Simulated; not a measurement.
One Si atom replaced by P at boundaries of Si (diamond structure). One solute atom a bicrystal cell (high coverage), four sites within some 4 Å of a boundary against the site farthest from both (5 Å or so); the lowest of the four is given, negative where the solute is drawn in. The cells are one period (3.87 Å) deep along [1-10], so reconstructions that double this period, which can remove dangling bonds, are shut out.

Candidates: Σ3 (112) [1-10] symmetric tilt; Σ9 (221) [1-10] symmetric tilt; Σ27 (115) [1-10] symmetric tilt; Σ3 (111) [1-10] symmetric tilt (twin orientation). No spin-orbit coupling.

Task: Rank these by segregation energy (lowest first), as PBE gives it.

Result: Σ27 (115) [1-10] symmetric tilt (-0.85 eV), Σ3 (112) [1-10] symmetric tilt (-0.53 eV), Σ3 (111) [1-10] symmetric tilt (twin orientation) (-0.081 eV), Σ9 (221) [1-10] symmetric tilt (0.014 eV)
